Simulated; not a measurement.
WSe2: pressure series

The parent structure is WSe₂ (space group P6_3/mmc, No. 194; a = 3.230 Å, c = 12.411 Å; layered, stacked along the Cartesian z axis).

Cell and atoms are relaxed at each pressure.

Level of theory: PBEsol-D3(BJ), PAW, 420 eV (no spin-orbit coupling).

```json
[
 {"pressure (GPa)": "-2", "volume per atom (Å³/atom)": "19.349"},
 {"pressure (GPa)": "-1", "volume per atom (Å³/atom)": "18.989"},
 {"pressure (GPa)": "0", "volume per atom (Å³/atom)": "18.695"},
 {"pressure (GPa)": "0.3", "volume per atom (Å³/atom)": "?"},
 {"pressure (GPa)": "0.7", "volume per atom (Å³/atom)": "18.515"},
 {"pressure (GPa)": "1.5", "volume per atom (Å³/atom)": "18.328"},
 {"pressure (GPa)": "3", "volume per atom (Å³/atom)": "18.017"},
 {"pressure (GPa)": "7.5", "volume per atom (Å³/atom)": "17.281"},
 {"pressure (GPa)": "10", "volume per atom (Å³/atom)": "16.951"}
]
```

Q: Fit the third-order Birch–Murnaghan form P(V) = (3B₀/2)[(V₀/V)^(7/3) − (V₀/V)^(5/3)]·[1 + (3/4)(B₀′ − 4)((V₀/V)^(2/3) − 1)] (squares taken in P) to the rows shown and predict the withheld row.

A: Least squares on the printed values gives V₀ = 18.701 Å³/atom, B₀ = 68.7 GPa, B₀′ = 8.3; this predicts 18.621 Å³/atom, and the run gives 18.617 Å³/atom, 0.004 lower.

Load acts through the strain it causes; cell and atoms are relaxed under it. No phonon test of stability was made. No other phases were tried under pressure.
